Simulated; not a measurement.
A structure of wurtzite CdSe, (0001) cell, strained to CdS +3.0% (held in plane at the lattice of CdS strained by +3 %) off equilibrium:

```
CELL_PARAMETERS angstrom
      4.32218     0.00000     0.00000
     -2.16109     3.74312     0.00000
      0.00000     0.00000     7.20929
ATOMIC_POSITIONS crystal
  Cd 0.33333 0.66667 0.00000
  Se 0.33333 0.66667 0.37600
  Cd 0.66667 0.33333 0.50000
  Se 0.66667 0.33333 0.87600
```

Calculation: PBE (plane waves to 420 eV, PAW). Scalar-relativistic, without spin–orbit coupling. Its k-point mesh 9×9×4, Fermi–Dirac width 0.01 eV.

Question: What forces act on the atoms (eV/Å, in the order given), and what is the pressure?

Answer: 
| atom | Fx | Fy | Fz |
|---|---|---|---|
| Cd1 | 0.000 | 0.000 | 0.137 |
| Se2 | 0.000 | 0.000 | -0.137 |
| Cd3 | 0.000 | 0.000 | 0.137 |
| Se4 | 0.000 | 0.000 | -0.137 |

Pressure: 0.99 GPa.
